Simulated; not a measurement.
Given:

```yaml
crystal:
  lattice:
    - [4.26506, 0.00000, 0.00000]
    - [0.00000, 6.03170, 0.00000]
    - [0.00000, 3.01585, 2.94781]
  atoms:
    - { symbol: Ba, position: [0.00000, 0.00000, 0.00000] }
    - { symbol: Hf, position: [0.50000, 0.50000, 0.00000] }
    - { symbol: O, position: [0.50000, 0.50000, 0.50000] }
    - { symbol: O, position: [0.00000, 0.50000, 0.00000] }
    - { symbol: O, position: [0.50000, 0.00000, 0.50000] }
```

No spin polarisation.

The values are results of PBE, PAW, 420 eV (spin-orbit coupling left out), not measurements. Γ-centred 8×8×8 mesh, Fermi–Dirac width 0.05 eV.

Predict the space group and pressure.


* **Space group**: Cmmm (No. 65)
* **Pressure (mean of the normal stresses, compression positive)**: -2.77 GPa

The cells carry an imposed strain or load. Whether these cells are dynamically stable was not tested. The cell was made from BaHfO3 in the cubic perovskite structure (space group Pm-3m, No. 221) by this change: biaxial strain +1.40 %, plane normal [110], relaxed out of plane.
